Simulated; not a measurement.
**A computed series for MoTe2: response to strain**

The parent structure is MoTe2 (space group P6_3/mmc, No. 194; layered, stacked along the Cartesian z axis).

```yaml
crystal:
  lattice:
    - [3.49664, 0.00000, 0.00000]
    - [-1.74832, 3.02818, 0.00000]
    - [0.00000, 0.00000, 13.69594]
  atoms:
    - { symbol: Te, position: [0.66667, 0.33333, 0.38268] }
    - { symbol: Te, position: [0.33333, 0.66667, 0.88268] }
    - { symbol: Te, position: [0.33333, 0.66667, 0.61732] }
    - { symbol: Te, position: [0.66667, 0.33333, 0.11732] }
    - { symbol: Mo, position: [0.66667, 0.33333, 0.75000] }
    - { symbol: Mo, position: [0.33333, 0.66667, 0.25000] }
```

Cartesian axes are those of the cell as printed.

Strains are applied to the cell and any free atomic positions relax.

Calculations: Kohn–Sham DFT with the PBE-D3(BJ) functional, run with PAW and 420 eV plane waves, no SOC.

Candidates:
(a) uniaxial strain ε_zz = +0.60 %
(b) uniaxial strain ε_zz = +1.80 %
(c) uniaxial strain ε_zz = +2.40 %

Notes on the quantities. energy relative to the base: free energy F.

Q: The parent is fully relaxed, and the in-plane lattice is held fixed under each strain. Roughly how far does each strain raise the energy above the parent's, in meV/atom?

A: (a) uniaxial strain ε_zz = +0.60 % (+0.2 meV/atom), (b) uniaxial strain ε_zz = +1.80 % (+1.5 meV/atom), (c) uniaxial strain ε_zz = +2.40 % (+2.5 meV/atom)

No phonon test of stability was made. The program warned that a D3 coordination switch lies within reach, so dispersion energies are less smooth here.
